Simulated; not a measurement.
GaAs: element substitutions

Consider GaAs in the zinc blende structure (space group F-43m, No. 216; a = 5.6590 Å).

Each row replaces one element on all its sites; cell and atoms are relaxed.

Levels (PAW): PBEsol (420 eV, scalar-relativistic without spin-orbit coupling); r2SCAN (500 eV, without spin-orbit coupling).

Band gaps by level, all at the geometries relaxed with PBEsol:

```tsv
case	PBEsol	r2SCAN
base	0.42 eV	0.99 eV
Ga → Nb	zero	zero
As → P	1.45 eV	1.83 eV
Ga → Te	zero	zero
```

Single points use the geometry relaxed with PBEsol. No phonon test of stability was made. As relaxed here, NbAs and TeAs are hypothetical phases, not in the database extracts checked. All final runs are without spin polarisation. An odd electron count without spin: TeAs. NbAs has a high density of states at the Fermi level and may be magnetic at this level.
